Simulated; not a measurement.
Start of a relaxation of ZrSe2 on GaSe (ZrSe2 octahedral (1T); layers strained to one cell):

```xyz
7
Lattice="3.7709 0.0000 0.0000 -1.8855 3.2657 0.0000 0.0000 0.0000 29.0600" Properties=species:S:1:pos:R:3 pbc="T T T"
Se     1.8855     1.0886     9.0000
Ga     0.0000     2.1771    10.1700
Ga     0.0000     2.1771    12.6300
Se     1.8855     1.0886    13.8000
Se     1.8855     1.0886    16.9000
Zr     0.0000     2.1771    18.4800
Se     0.0000     0.0000    20.0600
```

These are PBE+D3(BJ) (plane waves to 420 eV, PAW) values and carry that method's errors. No spin–orbit coupling. Its k-point mesh 9×9×1, Fermi–Dirac width 0.01 eV. A dipole correction is on.

Held fixed: the whole cell; free forces relaxed under 0.012 eV/Å.

### Question
What does it relax into, and how much energy is released?

### Answer
The energy falls by 0.096 eV, and the end has space group P3m1, which the start had and the run cannot lower; the largest move of an atom within the cell is 0.300 Å (Se7).

```xyz
7
Lattice="3.7709 0.0000 0.0000 -1.8855 3.2657 0.0000 0.0000 0.0000 29.0600" Properties=species:S:1:pos:R:3 pbc="T T T"
Se     1.8855     1.0886     8.7754
Ga     0.0000     2.1771     9.9563
Ga     0.0000     2.1771    12.4016
Se     1.8855     1.0886    13.5807
Se     1.8855     1.0886    17.1926
Zr     0.0000     2.1771    18.7732
Se     0.0000     0.0000    20.3602
```
